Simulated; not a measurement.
Consider BN in the zinc blende structure (space group F-43m, No. 216; a = 3.6241 Å). Axes: x, y, z lie along the cube axes.

(Cell as relaxed with PBE.)

Levels (PAW, earlier PAW set): PBE (420 eV, scalar-relativistic without spin-orbit coupling); PBEsol (420 eV, without spin-orbit coupling).

Each level relaxes its own structure.

```json
[
 {"base": "volume per atom", "PBE": "5.95 Å³", "PBEsol": "5.86 Å³"},
 {"base": "lattice parameter a", "PBE": "3.624 Å", "PBEsol": "3.605 Å"},
 {"base": "band gap", "PBE": "4.46 eV", "PBEsol": "4.29 eV"}
]
```

Now apply this change: uniaxial strain ε_zz = −0.90 %, all other strain components held at zero; the atoms relax in the strained cell.

| quantity | PBE | PBEsol |
|---|---|---|
| smallest direct gap | 8.73 eV | [?] |
| shortest interatomic distance | 1.565 Å | [?] |
| stress (xx, yy, zz, yz, xz, xy; compression positive) | (1.57, 1.57, 7.07, 0.00, 0.00, 0.00) GPa | [?] |
| electron mass | 0.90 mₑ along k, 0.30 mₑ across (at X) | [?] |

Question: Predict the PBEsol column.

Answer: 
- smallest direct gap, PBEsol: 8.74 eV
- shortest interatomic distance, PBEsol: 1.556 Å
- stress (xx, yy, zz, yz, xz, xy; compression positive), PBEsol: (1.69, 1.69, 7.19, 0.00, 0.00, 0.00) GPa
- electron mass, PBEsol: 0.87 mₑ along k, 0.30 mₑ across (at X)

PBE's smallest direct gap lies 0.01 eV below PBEsol's; PBE's shortest interatomic distance lies 0.0082 Å above PBEsol's (0.5 %). Neither level is exact; PBEsol is the comparison here, not a measurement.

Effective masses come from finite differences of ±0.01 Å⁻¹. Along k means along the line from Γ to the band edge. Stability against distortions was not tested.
